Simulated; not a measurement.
```xyz
24
Lattice="3.2163 0.0000 0.0000 0.0000 4.5485 0.0000 0.0000 0.0000 18.5023" Properties=species:S:1:pos:R:3 pbc="T T T"
Al     0.0000     0.0137    -0.0091
N      1.6082     1.1077     0.0167
Al     1.6082     2.2851     1.5291
N      0.0000     3.3969     1.5217
Al     0.0000     0.0081     3.0608
N      1.6082     1.1239     3.0640
Al     1.6082     2.2814     4.5994
N      0.0000     3.3980     4.5976
Al     0.0000     0.0073     6.1346
N      1.6082     1.1237     6.1354
Al     1.6082     2.2815     7.6714
N      0.0000     3.3979     7.6714
Al     0.0000     0.0073     9.2081
N      1.6082     1.1237     9.2073
Al     1.6082     2.2814    10.7433
N      0.0000     3.3980    10.7451
Al     0.0000     0.0081    12.2819
N      1.6082     1.1239    12.2787
Al     1.6082     2.2851    13.8136
N      0.0000     3.3969    13.8210
Al     0.0000     0.0137    15.3518
N      1.6082     1.1077    15.3260
Ga     1.6082     2.2917    16.9225
N      0.0000     3.4742    16.9225
```

These are PBE (plane waves to 420 eV, PAW) values and carry that method's errors. Scalar-relativistic, without spin–orbit coupling; PBE gaps are too small against experiment. Its k-point mesh 7×5×2, Fermi–Dirac width 0.01 eV.

This cell holds two materials in layers. Name them, and give its gap.

A (110) superlattice of 11 layers of AlN and 1 of GaN (both in the zinc blende type), in-plane lattice that of GaN; the cell holds Al11N12Ga1 (AlN and GaN held in this type, which need not be the stable form).
- strain of bulk AlN held on this lattice, in plane and along the normal: +3.30 %, then -1.30 %
- PBE gap of the superlattice over the mesh and listed points off it: 3.05 eV
